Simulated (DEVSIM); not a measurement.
System: Ni/ZrO2/n-Si capacitor, at 250 K.

Layer 1 from the left is ZrO2, thickness (nm) 3.90. Layer 2 from the left is Si, thickness (nm) 670, Nd (cm⁻³) 7.3e17.

Metal gate on the left, work function 5.1 eV. Fixed charge at the semiconductor interface 0 cm⁻² (in units of +e); no interface traps.

Constants are typed, rounded textbook-type inputs, not results; the design itself was drawn at random and stands for no fabricated device. Values at 300 K; Nc and Nv go as T^1.5, mobilities as T to minus their exponent, the gap by Varshni's rule with the affinity fixed.

ZrO2: gap (eV) 5.7, affinity (eV) 2.6, permittivity 25. Si: gap (eV) 1.124, affinity (eV) 4.05, permittivity 11.7, Nc (cm⁻³) 2.86e19, Nv (cm⁻³) 3.1e19, Varshni α (eV/K) 0.000473, Varshni β (K) 636.

DEVSIM, 1D Poisson equation in equilibrium, Boltzmann statistics, complete ionisation; no quantum confinement or tunnelling. Metal contacts follow the ideal Schottky-Mott rule: no Fermi-level pinning, no interface dipoles.

Question: What does the simulation give for the flat-band voltage?

Answer: flat-band voltage 0.98 V.
